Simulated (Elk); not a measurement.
Worked example: self-consistent single point of MgSe (F-43m, 2 atoms in the cell) in Elk

Level of theory: PBEsol, all-electron FP-LAPW, Elk's shipped species files, APW+lo basis with extra local orbitals (Elk 10.2.4).

The input file:

```
tasks
  0

xctype
  22

rgkmax
  8.0

gmaxvr
  16.0

nxlo
  2

lorbcnd
  .true.

lmaxi
  3

stype
  3

swidth
  0.000734986

scale
  1.889726125

avec
    0.0000000000    2.9689300000    2.9689300000
    2.9689300000    0.0000000000    2.9689300000
    2.9689300000    2.9689300000    0.0000000000

atoms
  2   : nspecies
  'Mg.in'   : spfname
  1   : natoms; atposl, bfcmt below
  0.0000000000  0.0000000000  0.0000000000    0.0 0.0 0.0
  'Se.in'   : spfname
  1   : natoms; atposl, bfcmt below
  0.2500000000  0.2500000000  0.2500000000    0.0 0.0 0.0

ngridk
  7 7 7
```

Output (repeated stretches shortened):

```
│ Elk code version 10.2.4 │

All units are atomic (Hartree, Bohr, etc.)

│ Ground-state run starting from atomic densities │

Lattice vectors :
   0.000000000       5.610464584       5.610464584
   5.610464584       0.000000000       5.610464584
   5.610464584       5.610464584       0.000000000

Unit cell volume      :    353.2046979
Brillouin zone volume :   0.7022845814

Muffin-tin inner radius fraction :   0.1000000000E-01

Nuclei treated as point charges

Species :    1 (Mg)
 parameters loaded from : Mg.in
 name : magnesium
 nuclear charge    :   -12.00000000
 electronic charge :    12.00000000
 atomic mass :    44305.30462
 muffin-tin radius :    2.200000000
 number of radial points in muffin-tin :    397
 atomic positions (lattice), magnetic fields (Cartesian) :
   1 :   0.00000000  0.00000000  0.00000000    0.00000000  0.00000000  0.00000000

Species :    2 (Se)
 parameters loaded from : Se.in
 name : selenium
 nuclear charge    :   -34.00000000
 electronic charge :    34.00000000
 atomic mass :    143935.2748
 muffin-tin radius :    2.400000000
 number of radial points in muffin-tin :    497
 atomic positions (lattice), magnetic fields (Cartesian) :
   1 :   0.25000000  0.25000000  0.25000000    0.00000000  0.00000000  0.00000000

Total number of atoms per unit cell :    2

Spin treatment :
 spin-unpolarised

Number of Bravais lattice symmetries :   48
Number of crystal symmetries         :   24
Crystal has no inversion symmetry
Complex Hermitian eigensolver will be used

k-point grid :      7     7     7
k-point offset :    0.000000000       0.000000000       0.000000000
k-point set is reduced with full crystal symmetry group
Total number of k-points :       30

Muffin-tin radius times maximum |G+k| :    8.000000000
 using average radius
Maximum |G+k| for APW functions       :    3.478260870
Maximum (1/2)|G+k|²                   :    6.049149338
Maximum |G| for potential and density :    16.00000000
 potential will be trimmed for |G| > 2 gkmax
Constant for pseudocharge density :   10
Radial integration step length :    4

G-vector grid sizes :     42    42    42
Number of G-vectors :    24357

Maximum angular momentum used for
 APW functions                      :    8
 outer part of muffin-tin           :    6
 inner part of muffin-tin           :    3

Total nuclear charge    :   -46.00000000
Total core charge       :    20.00000000
Total valence charge    :    26.00000000
Total excess charge     :    0.000000000
Total electronic charge :    46.00000000

Effective Wigner radius, rₛ :    1.223845730

Number of empty states         :    8
Total number of valence states :   21
Total number of core states    :   20

Conduction state local-orbitals added automatically
Total number of local-orbitals :  149

Exchange-correlation functional :     22     0     0
 PBEsol, Phys. Rev. Lett. 100, 136406 (2008)
 gradient requirement :    1
 generalised gradient approximation (GGA)

Smearing type :    3
 Fermi-Dirac
Smearing width :   0.7349860000E-03
Effective electronic temperature (K) :    232.0902224

Mixing type :    3
 Broyden mixing, J. Phys. A: Math. Gen. 17, L317 (1984)

Kohn-Sham potential initialised from atomic data

│ Self-consistent loop started │
│ Loop number : 1 │
 total energy                :     -2635.09787616
│ Loop number : 2 │
 total energy                :     -2634.99742514
RMS change in Kohn-Sham potential (target) :   0.5380668614     (  0.1000000000E-05)
Absolute change in total energy (target)   :   0.1004510253     (  0.1000000000E-03)
│ Loop number : 3 │
 total energy                :     -2633.19736355
RMS change in Kohn-Sham potential (target) :   0.3881771810     (  0.1000000000E-05)
Absolute change in total energy (target)   :    1.825174347     (  0.1000000000E-03)
│ Loop number : 4 │
 total energy                :     -2630.59448412
RMS change in Kohn-Sham potential (target) :   0.1646804384     (  0.1000000000E-05)
Absolute change in total energy (target)   :    3.059173011     (  0.1000000000E-03)
│ Loop number : 5 │
 total energy                :     -2629.24637946
RMS change in Kohn-Sham potential (target) :   0.4863432096E-01 (  0.1000000000E-05)
Absolute change in total energy (target)   :    2.112897913     (  0.1000000000E-03)
│ Loop number : 6 │
 total energy                :     -2628.79463185
RMS change in Kohn-Sham potential (target) :   0.1075849640E-01 (  0.1000000000E-05)
Absolute change in total energy (target)   :   0.9799720890     (  0.1000000000E-03)
│ Loop number : 7 │
 total energy                :     -2628.65735971
RMS change in Kohn-Sham potential (target) :   0.6320659164E-03 (  0.1000000000E-05)
Absolute change in total energy (target)   :   0.3822651629     (  0.1000000000E-03)
│ Loop number : 8 │
 total energy                :     -2628.64836068
RMS change in Kohn-Sham potential (target) :   0.3033677311E-03 (  0.1000000000E-05)
Absolute change in total energy (target)   :   0.1045653230     (  0.1000000000E-03)
│ Loop number : 9 │
 total energy                :     -2628.64445340
RMS change in Kohn-Sham potential (target) :   0.3631989935E-04 (  0.1000000000E-05)
Absolute change in total energy (target)   :   0.3004861016E-01 (  0.1000000000E-03)
│ Loop number : 10 │
 total energy                :     -2628.64403509
RMS change in Kohn-Sham potential (target) :   0.1176583557E-04 (  0.1000000000E-05)
Absolute change in total energy (target)   :   0.7930459898E-02 (  0.1000000000E-03)
│ Loop number : 11 │
 total energy                :     -2628.64372870
RMS change in Kohn-Sham potential (target) :   0.6786712585E-05 (  0.1000000000E-05)
Absolute change in total energy (target)   :   0.2289004685E-02 (  0.1000000000E-03)
│ Loop number : 12 │
 total energy                :     -2628.64342062
RMS change in Kohn-Sham potential (target) :   0.9449139822E-06 (  0.1000000000E-05)
Absolute change in total energy (target)   :   0.8803320902E-03 (  0.1000000000E-03)
│ Loop number : 13 │
 total energy                :     -2628.64340619
RMS change in Kohn-Sham potential (target) :   0.2798639736E-06 (  0.1000000000E-05)
Absolute change in total energy (target)   :   0.2345147541E-03 (  0.1000000000E-03)
│ Loop number : 14 │
 total energy                :     -2628.64340242
RMS change in Kohn-Sham potential (target) :   0.9657928727E-07 (  0.1000000000E-05)
Absolute change in total energy (target)   :   0.6239616323E-04 (  0.1000000000E-03)
Convergence targets achieved

│ Loop number : 15 │

Energies :
 Fermi                       :     0.755244114668E-01
 sum of eigenvalues          :     -1513.50264497
 electron kinetic            :      2686.42922218
 core electron kinetic       :      2412.44156187
 Coulomb                     :     -5212.60460984
 Coulomb potential           :     -4065.67938196
 nuclear-nuclear             :     -257.310121334
 electron-nuclear            :     -5844.90959505
 Hartree                     :      889.615106547
 Madelung                    :     -3179.76491886
 xc potential                :     -134.252485188
 exchange                    :     -100.076101598
 correlation                 :     -2.39191160732
 electron entropic           :    -0.151963857843E-11
 total energy                :     -2628.64340086

Density of states at Fermi energy :   0.1361974904E-06
 (states/Hartree/unit cell)

Estimated indirect band gap :   0.9062083293E-01
 from k-point      1 to k-point      1
Estimated direct band gap   :   0.9062083293E-01
 at k-point      1

Charges :
 core                        :    20.00000000
 valence                     :    26.00000000
 interstitial                :    2.904000604
 muffin-tins (core leakage)
  species :    1 (Mg)
   atom    1                 :    10.49332987     (  0.6661338148E-15)
  species :    2 (Se)
   atom    1                 :    32.60266952     (  0.5962249545E-04)
 total in muffin-tins        :    43.09599940
 total calculated charge     :    45.98398212
 total charge                :    46.00000000
 error                       :   0.1601788001E-01

│ Self-consistent loop stopped │
```

The run converged in 15 iterations. The count includes the last loop, which Elk runs after its targets are met.

The starting cell comes from a database of computed structures (which also holds hypothetical and non-ambient phases and stackings), without a prior relaxation at this level. Values depend on the basis (sphere radii, cutoffs, local orbitals), which need not be converged.
